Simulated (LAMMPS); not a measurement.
Simulation of SiO2 (stishovite, a high-pressure form), 1050 atoms, at 300 K and 0 GPa, heated as the crystal.

Method: classical MD, pair style vashishta, file SiO.1994.vashishta (LAMMPS).

```json
{
 "state_found": "solid that has left the starting structure; no diffusion seen in 30 ps",
 "density": "2.1315 ± 0.0003 g/cm³",
 "volume_per_atom": "15.602 ± 0.002 Å³",
 "enthalpy_per_atom": "-7.2814 ± 0.0003 eV",
 "first peak of g(r), O-Si": "1.61 Å, height 25.8",
 "coordination number of O by Si": "1.92 (counted to 2.06 Å)",
 "coordination number of Si by O": "3.84 (counted to 2.06 Å)",
 "most common O-Si-O angle": "in the 3° bin centred on 109.5° (mean of all 110°)",
 "most common Si-O-Si angle": "in the 3° bin centred on 139.5° (mean of all 144°)",
 "mean_frequency_of_the_velocity_spectrum": "18.6 THz",
 "cost": "roughly 4 core-minutes"
}
```

Potential: file SiO.1994.vashishta of the LAMMPS distribution; its header cites Nakano, Kalia, and Vashishta, J. Non-Crystal. Solids, v. 171, p. 157 (1994).

Caution: with SiO.1994.vashishta the 0 K volume of this crystal is 40 % off the measured one. Caution: in nature this polymorph isn't the stable one over the whole range of temperature at this pressure. In this run it didn't keep its starting form: it turned into a far less dense network in which most Si atoms have four O neighbours, so the values above aren't those of stishovite.

States go by the mean squared displacement: a species diffuses where it passes 1.5 Å², still rises and gives D over 1e-6 cm²/s; a crystal has left its structure where atoms lie 0.35 Å off their sites on average or a cubic box changes its shape by 3 %.

Errors shown are sampling errors alone.

```csv
frequency (THz),"spectral density (1/THz), total","spectral density (1/THz), O","spectral density (1/THz), Si"
0.2505,0.0001,0.0000,0.0000
1.253,0.0110,0.0063,0.0047
2.256,0.0254,0.0153,0.0101
3.259,0.0287,0.0179,0.0108
4.261,0.0332,0.0215,0.0117
5.264,0.0316,0.0211,0.0105
6.268,0.0357,0.0242,0.0114
7.270,0.0307,0.0203,0.0104
8.273,0.0324,0.0212,0.0112
9.276,0.0306,0.0200,0.0106
10.28,0.0311,0.0205,0.0106
11.28,0.0296,0.0193,0.0103
12.28,0.0294,0.0193,0.0101
13.29,0.0317,0.0211,0.0106
14.29,0.0304,0.0202,0.0102
15.29,0.0322,0.0206,0.0117
16.30,0.0330,0.0209,0.0121
17.30,0.0311,0.0194,0.0117
18.30,0.0315,0.0191,0.0124
19.30,0.0316,0.0183,0.0133
20.31,0.0323,0.0180,0.0143
21.31,0.0338,0.0184,0.0154
22.31,0.0348,0.0177,0.0171
23.31,0.0321,0.0168,0.0154
24.32,0.0307,0.0166,0.0141
25.32,0.0264,0.0144,0.0121
26.32,0.0172,0.0104,0.0068
27.33,0.0110,0.0080,0.0030
28.33,0.0103,0.0075,0.0028
29.33,0.0113,0.0089,0.0025
30.33,0.0112,0.0089,0.0023
31.34,0.0141,0.0113,0.0029
32.34,0.0180,0.0136,0.0043
33.34,0.0189,0.0146,0.0043
34.34,0.0220,0.0176,0.0044
35.35,0.0198,0.0161,0.0037
36.35,0.0153,0.0119,0.0033
37.35,0.0128,0.0105,0.0024
38.36,0.0120,0.0100,0.0020
39.36,0.0096,0.0078,0.0019
40.36,0.0089,0.0072,0.0017
41.36,0.0071,0.0048,0.0024
42.37,0.0052,0.0031,0.0021
43.37,0.0041,0.0028,0.0013
44.37,0.0016,0.0011,0.0005
45.38,0.0011,0.0008,0.0003
46.38,0.0005,0.0004,0.0001
47.38,0.0004,0.0003,0.0001
48.38,0.0003,0.0003,0.0001
49.39,0.0003,0.0002,0.0001
```
